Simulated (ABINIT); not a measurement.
# ABINIT run on AlB2 (P6/mmm, 3 atoms in the cell): self-consistent single point

Method: PBEsol, norm-conserving pseudopotentials (PseudoDojo nc-sr-04 PBEsol standard) (plane waves; ABINIT).

The input file:

```
# AlB2, PseudoDojo nc-sr-04 PBEsol standard
pp_dirpath "./"
pseudos "Al.upf, B.upf"
acell 3*1.0 Angstrom
rprim
         1.5004849261   -2.5989161280    0.0000000000
         1.5004849261    2.5989161280    0.0000000000
         0.0000000000    0.0000000000    3.2502200000
natom 3
ntypat 2
znucl 13 5
typat 1 2 2
xcart
         0.0000000000    0.0000000000    0.0000000000
         2.8355055645    1.6370799009    3.0710128224
         2.8355055645   -1.6370799009    3.0710128224
ecut 38
ixc -116133
occopt 7
tsmear 0.00367493
nband 10
kptopt 1
ngkpt 8 8 6
nshiftk 1
shiftk 0 0 0
nstep 60
tolvrs 1.0e-12
prtwf 0
prtden 0
prtvol 1
enunit 2
```

Output (repeated stretches shortened):

```
 Symmetries : space group P6/m m m (#191); Bravais hP (primitive hexag.)

 -outvars: echo values of preprocessed input variables --------
            acell      1.8897261329E+00  1.8897261329E+00  1.8897261329E+00 Bohr
             ecut      3.80000000E+01 Hartree
           enunit           2
              ixc     -116133
         kptrlatt        8    0    0      0    8    0      0    0    6
          kptrlen      3.68521540E+01
            natom           3
            nband          10
            ngfft          32      32      36
             nkpt          40
            nstep          60
             nsym          24
           ntypat           2
           occopt           7
            rprim      1.5004849261E+00 -2.5989161280E+00  0.0000000000E+00
                       1.5004849261E+00  2.5989161280E+00  0.0000000000E+00
                       0.0000000000E+00  0.0000000000E+00  3.2502200000E+00
          spgroup         191
           tolvrs      1.00000000E-12
           tsmear      3.67493000E-03 Hartree
            typat      1  2  2
             xred      0.0000000000E+00  0.0000000000E+00  0.0000000000E+00
                       3.3333333333E-01  6.6666666667E-01  5.0000000000E-01
                       6.6666666667E-01  3.3333333333E-01  5.0000000000E-01
            znucl       13.00000    5.00000

== DATASET  1 ==================================================================

 Real(R)+Recip(G) space primitive vectors, cartesian coordinates (Bohr,Bohr^-1):
 R(1)=  2.8355056 -4.9112397  0.0000000  G(1)=  0.1763354 -0.1018073  0.0000000
 R(2)=  2.8355056  4.9112397  0.0000000  G(2)=  0.1763354  0.1018073  0.0000000
 R(3)=  0.0000000  0.0000000  6.1420257  G(3)=  0.0000000  0.0000000  0.1628127
 Unit cell volume ucvol=  1.7106583E+02 bohr^3
 Angles (23,13,12)=  9.00000000E+01  9.00000000E+01  1.20000000E+02 degrees

 getcut: wavevector=  0.0000  0.0000  0.0000  ngfft=  32  32  36
         ecut(hartree)=     38.000   => boxcut(ratio)=   2.03345

12 -116133 2 -1 1876                          pspcod,pspxc,lmax,lloc,mmax
     nproj     2     2     2

12 -116133 1 -1 1534                          pspcod,pspxc,lmax,lloc,mmax
     nproj     2     2     0

   6.37936518E+01                                ecore*ucvol(ha*bohr**3)

_setup2: Arith. and geom. avg. npw (full set) are    1913.253    1913.239

--- !BeginCycle
solver: {iscf: 7, nstep: 60, nline: 4, wfoptalg: 0, }
tolerances: {tolvrs: 1.00E-12, }
...

     iter   Etot(hartree)      deltaE(h)  residm     vres2
 ETOT  1  -8.1338944541476    -8.134E+00 9.721E-02 4.030E+02
 ETOT  2  -8.1993095885955    -6.542E-02 2.368E-02 9.574E+00
 ETOT  3  -8.2008848578850    -1.575E-03 8.882E-03 1.039E-01
 ETOT  4  -8.2008960934208    -1.124E-05 1.333E-02 1.926E-04
 ETOT  5  -8.2008961191783    -2.576E-08 6.564E-03 3.237E-06
 ETOT  6  -8.2008961195417    -3.634E-10 1.274E-03 8.269E-09
 ETOT  7  -8.2008961195430    -1.304E-12 3.417E-04 1.697E-11
 ETOT  8  -8.2008961195430     2.309E-14 1.592E-04 4.434E-13

 At SCF step    8       vres2   =  4.43E-13 < tolvrs=  1.00E-12 =>converged.

 Cartesian components of stress tensor (hartree/bohr^3)
  sigma(1 1)=  6.47610713E-05  sigma(3 2)=  0.00000000E+00
  sigma(2 2)=  6.47610713E-05  sigma(3 1)=  0.00000000E+00
  sigma(3 3)= -8.92731618E-05  sigma(2 1)=  0.00000000E+00

 ----iterations are completed or convergence reached----

 reduced coordinates (array xred) for    3 atoms
       0.000000000000      0.000000000000      0.000000000000
       0.333333333333      0.666666666667      0.500000000000
       0.666666666667      0.333333333333      0.500000000000
 cartesian forces (eV/Angstrom) at end:
    1     -0.00000000000000    -0.00000000000000    -0.00000000000000
    2     -0.00000000000000    -0.00000000000000    -0.00000000000000
    3      0.00000000000000     0.00000000000000    -0.00000000000000
 frms,max,avg= 5.0752758E-28 1.0173184E-27   0.000E+00  0.000E+00  0.000E+00 e/A
 length scales=  1.889726132886  1.889726132886  1.889726132886 bohr
              =  1.000000000000  1.000000000000  1.000000000000 angstroms
 Fermi (or HOMO) energy (hartree) =   0.38685   Average Vxc (hartree)=  -0.43002
 Eigenvalues (hartree) for nkpt=  40  k points:
 kpt#   1, nband= 10, wtk=  0.00260, kpt=  0.0000  0.0000  0.0000 (reduced coord)
  -0.18818    0.20522    0.33568    0.33568    0.37418    0.51748    0.51748    0.65043
   0.72899    0.73664
      occupation numbers for kpt#   1
   2.00000    2.00000    2.00000    2.00000    2.00000    0.00000    0.00000    0.00000
   0.00000    0.00000
 prteigrs : prtvol=0 or 1, do not print more k-points.

 Fermi (or HOMO) energy (eV) =  10.52683   Average Vxc (eV)= -11.70146
 Eigenvalues (   eV  ) for nkpt=  40  k points:
 kpt#   1, nband= 10, wtk=  0.00260, kpt=  0.0000  0.0000  0.0000 (reduced coord)
  -5.12070    5.58424    9.13432    9.13432   10.18193   14.08123   14.08123   17.69899
  19.83691   20.04497
 prteigrs : prtvol=0 or 1, do not print more k-points.

--- !EnergyTerms
comment             : Components of total free energy in Hartree
kinetic             :  5.18481972878541E+00
hartree             :  6.20708975064371E-01
xc                  : -3.63199797399553E+00
Ewald energy        : -9.70699308198116E+00
psp_core            :  3.72918734488782E-01
local_psp           : -1.47207189245826E+00
non_local_psp       :  4.31766510194521E-01
internal            : -8.20084899990187E+00
'-kT*entropy'       : -4.71196411117820E-05
total_energy        : -8.20089611954298E+00
total_energy_eV     : -2.23157732304868E+02
band_energy         :  1.26083019841326E+00
...

-Cartesian components of stress tensor (GPa)         [Pressure= -3.9472E-01 GPa]
- sigma(1 1)=  1.90533618E+00  sigma(3 2)=  0.00000000E+00
- sigma(2 2)=  1.90533618E+00  sigma(3 1)=  0.00000000E+00
- sigma(3 3)= -2.62650666E+00  sigma(2 1)=  0.00000000E+00

 Calculation completed.
```

The run converged in 8 iterations.

The starting cell has typed, rounded lattice constants, without a prior relaxation at this level. Its lattice was rescaled by up to half a per cent.
